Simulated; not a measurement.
Start of a relaxation of (Hf,Ta)O(O,N) alloy cell HfTa3N3O5 (baddeleyite start), prepared with a machine-learned potential:

```xyz
24
Lattice="4.1848 -0.0049 5.1950 -5.0563 5.1056 -0.0077 -5.0611 -5.1104 0.0058" Properties=species:S:1:pos:R:3 pbc="T T T"
Hf    -4.2709     2.3476     3.6579
Ta    -4.2137    -2.8434     3.7241
Ta    -1.6843     2.7717     1.5312
Ta    -1.7195    -2.3850     1.4524
Ta     2.8967    -0.2309     4.0920
Ta    -2.1307    -0.1470     4.0896
Ta    -3.7306     0.2189     1.0997
Hf    -8.8894     0.2285     1.0800
N      1.4083    -1.2467     5.1391
O     -3.5884    -1.3086     4.9722
N     -2.3293     1.3774     0.1481
N     -7.2656     1.2988     0.1129
N     -2.6717     1.1393     2.6737
N     -2.7439    -3.8122     2.7819
N     -3.0983     3.8365     2.4514
O     -3.2816    -1.2757     2.4865
O     -5.0413     1.6893     1.7306
O     -5.0521    -3.3976     1.8759
O     -0.8605     3.4003     3.4450
O     -0.9850    -1.6435     3.3823
O     -5.5431    -0.8722     0.8177
O     -0.4870    -0.9254     0.8066
O     -5.5148     0.8319     4.3893
O     -0.3946     0.8323     4.3772
```

Computed with r2SCAN (plane waves to 500 eV, PAW). Scalar-relativistic, without spin–orbit coupling; the runs are not spin-polarised. Its k-point mesh 4×4×4, Fermi–Dirac width 0.01 eV.

Held fixed: nothing of the cell; free forces relaxed under 0.03 eV/Å.

What does it relax into, and how much energy is released?

The energy falls by 0.220 eV, and the end has space group P1.

```xyz
24
Lattice="4.1473 -0.0138 5.1526 -5.0112 5.0642 -0.0162 -5.0191 -5.0719 0.0173" Properties=species:S:1:pos:R:3 pbc="T T T"
Hf    -4.1976     2.3136     3.6586
Ta    -4.1882    -2.8250     3.6999
Ta    -1.6690     2.7602     1.5038
Ta    -1.7134    -2.3556     1.4407
Ta     2.8718    -0.2325     4.0622
Ta    -2.1165    -0.1633     4.0352
Ta    -3.7328     0.2231     1.0966
Hf    -8.7945     0.2236     1.0986
N      1.3759    -1.2564     5.1219
O     -3.5694    -1.3117     4.9666
N     -2.3105     1.3627     0.1212
N     -7.1835     1.2838     0.1002
N     -2.6323     1.1167     2.6228
N     -2.7063    -3.7799     2.7556
N     -3.0761     3.8078     2.4493
O     -3.2773    -1.2723     2.4900
O     -5.0078     1.6520     1.7117
O     -5.0415    -3.4025     1.8869
O     -0.8449     3.3927     3.3947
O     -0.9605    -1.6108     3.3313
O     -5.4660    -0.9027     0.8069
O     -0.4592    -0.9504     0.7680
O     -5.4877     0.8347     4.3610
O     -0.4097     0.8335     4.3611
```
